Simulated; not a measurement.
HfO2, response to strain

Consider HfO₂ (space group P4_2/nmc, No. 137; a = 3.604 Å, c = 5.264 Å). Axes: x, y, z lie along a, b, c of the conventional cell.

Strains are applied to the cell and any free atomic positions relax; under biaxial strain the out-of-plane vector relaxes too.

Level of theory: PBE (PAW; 420 eV plane waves; no SOC).

| variant | band gap | smallest direct gap | volume per atom | electron mass |
|---|---|---|---|---|
| base | 4.67 eV | 4.73 eV | 11.40 Å³ | 1.0 mₑ along c, 0.88 mₑ across (at Γ) |
| biaxial strain −4.44 %, plane normal [001], relaxed out of plane | 4.67 eV | 4.72 eV | 10.70 Å³ | 1.1 mₑ out of plane, 0.79 mₑ in plane (at Γ) |
| biaxial strain −2.39 %, plane normal [001], relaxed out of plane | 4.69 eV | 4.74 eV | 11.00 Å³ | 1.1 mₑ out of plane, 0.83 mₑ in plane (at Γ) |
| isotropic strain −0.33 % | 4.67 eV | 4.74 eV | 11.29 Å³ | 1.0 mₑ along c, 0.87 mₑ across (at Γ) |
| isotropic strain −0.29 % | 4.67 eV | 4.74 eV | 11.30 Å³ | 1.0 mₑ along c, 0.87 mₑ across (at Γ) |
| tensor shear ε_xy = −0.89 % | 4.64 eV | 4.66 eV | 11.40 Å³ | 1.1 mₑ along z, 0.93 mₑ across (at Γ) |

Spin-orbit coupling, missing from the scalar runs, can matter with Hf. Masses are band curvatures over ±0.01 Å⁻¹ around the edge. No phonon test of stability was made. This is not the structure that HfO2 has at room temperature and ambient pressure.
